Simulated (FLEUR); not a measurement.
**Several settings converged on ZrC (I4mm, 2 atoms in the cell)**

```
CELL_PARAMETERS angstrom
      0.00000     2.35705     2.35705
      2.35705     0.00000     2.35705
      2.35705     2.35705     0.00000
ATOMIC_POSITIONS crystal
  Zr 0.01061 0.01061 0.98939
  C  0.50000 0.50000 0.50000
```

Base method: FLEUR with PBE, all-electron FLAPW (FLEUR), scalar-relativistic valence.

Base settings: Kmax = 4.1 1/bohr; GmaxXC = 14.3 1/bohr; xcFunctional = pbe; jspins = 1; l_soc = F; mode = hist; fermiSmearingEnergy = 0.00367493 Htr; mesh (inpgen div1-3) = 6 6 6; inpgen gamma flag = true; Gmax = 14.3 1/bohr.

Core times come from one kind of shared machine, to one figure; runs under 30 s give none.

**The k-point mesh**

Moved along: kpt_gamma.

Only quantities that move along the ladder and can be compared are tabulated.

```tsv
kpt_div	free energy less the last step's (meV/atom)	largest difference of a force vector from the last step's (eV/Å)	core time / last (rough)
2 2 2	576.60	0.270	–
4 4 4	17.68	0.003	–
6 6 6	3.98	0.033	0.3
7 7 7	2.37	0.005	0.2
9 9 9	1.78	0.001	0.3
10 10 10	1.10	0.004	0.9
13 13 13	0.00	0.000	1
```

Coarsest kpt_div that holds the forces within 0.02 eV/Å of the last step, with all finer ones: 7 7 7, at about 0.2 of the last step's time; the step before is off by 0.033 eV/Å.

State of the free energy at the end of the ladder: still drifting one way, by 1.8 meV/atom over the last two steps, so the last step is no safe reference.

**The k-point mesh at a smearing width of 0.05 eV**

In this ladder: fermiSmearingEnergy = 0.00183747 Htr. Moved along: kpt_gamma.

The second cell is the first with its lattice scaled by 0.98.

Only quantities that move along the ladder and can be compared are tabulated.

| kpt_div | free energy less the last step's (meV/atom) | energy of the compressed cell less the first (meV/atom) | largest difference of a force vector from the last step's (eV/Å) | core time / last (rough) |
|---|---|---|---|---|
| 4 4 4 | 19.52 | 34.35 | 0.058 | 0.1 |
| 6 6 6 | 3.84 | 34.03 | 0.039 | – |
| 9 9 9 | 1.53 | 32.20 | 0.011 | 0.4 |
| 11 11 11 | 0.49 | 33.23 | 0.007 | 0.4 |
| 16 16 16 | 0.00 | 32.82 | 0.000 | 1 |

Coarsest kpt_div that holds the free energy within 1 meV/atom of the last step, with all finer ones: 11 11 11, at about 0.4 of the last step's time; the step before is off by 1.5 meV/atom.

Coarsest kpt_div that holds the energy of the compressed cell less the first within 1 meV/atom of the last step, with all finer ones: 9 9 9, at about 0.4 of the last step's time; the step before is off by 1.2 meV/atom.

The energy difference between the two cells stays within 1 meV/atom of the last step's from 9 9 9 on, the total only from 11 11 11 on: much of the error is common to both cells and cancels.

**The mesh under tetrahedron occupations**

In this ladder: mode = tetra; fermiSmearingEnergy = 0.0001 Htr.

Only quantities that move along the ladder and can be compared are tabulated.

```csv
kpt_div,free energy less the last step's (meV/atom),largest difference of a force vector from the last step's (eV/Å),core time / last (rough)
5 5 5,37.00,0.421,–
6 6 6,18.01,0.212,0.2
8 8 8,7.34,0.087,0.4
12 12 12,1.33,0.016,0.8
15 15 15,0.00,0.000,1
```

Coarsest kpt_div that holds the forces within 0.02 eV/Å: not settled: the last two steps still differ by 0.016 eV/Å, over half the tolerance, so the ladder does not show it.

Coarsest kpt_div that holds the free energy within 5 meV/atom of the last step, with all finer ones: 12 12 12; the step before is off by 7.3 meV/atom.

On the base run: the starting cell has typed, rounded lattice constants, without a prior relaxation at this level. Its lattice was rescaled by up to half a per cent. One atom was moved a little off its site on purpose. Values depend on the basis (sphere radii, cutoffs, local orbitals), which need not be converged.
